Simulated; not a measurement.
Functionals compared on H on the 1x1 (100) surface of rock-salt TiC (cut with top plane C + Ti), one in a 2x2 cell, started at the site 'bridge C-Ti (span 2.2 Å)', in the program (plane waves, PAW). The structure was relaxed with PBE; the other rows are single points on it, each with its references at the same level. Cutoff 420 eV (500 eV for r2SCAN).

Host crystal: rock-salt TiC, a metal or without a clear band gap (PBE).

Model: 33-atom slab, 6.6 Å thick at the start under the adsorbate (thin: gaps and levels are the slab's own), 5x5x1 mesh, Fermi-Dirac 0.1 eV, dipole correction, 16 atoms held, the rest relaxed; held to the start's symmetry, so lower structures may exist; no spin, no spin-orbit, no U, no dispersion correction. At the end it is bonded to C. In PBE it is, or lies within 0.03 eV of, the lowest of the starts that converged. These notes are the PBE run's. Adsorption energies are against ½ H2(g). A negative adsorption energy means that the adsorbate is more stable on the surface than in its reference.

| functional | adsorption energy (eV) | work function of the top face (eV) | change of the work function (eV) | rough cost of the single point |
|---|---|---|---|---|
| PBE | -0.47 | 3.76 | -0.69 | – |
| RPBE | -0.32 | 3.61 | -0.68 | about 80 core-seconds (a rough figure) |
| r2SCAN | [?] | [?] | [?] | about 2.5 core-minutes (a rough figure) |

Question: Fill in the missing entries.

Answer: 
- r2SCAN, adsorption energy (eV): -0.51
- r2SCAN, work function of the top face (eV): 3.79
- r2SCAN, change of the work function (eV): -0.73

The program is a quantum-chemistry and plane-wave code.
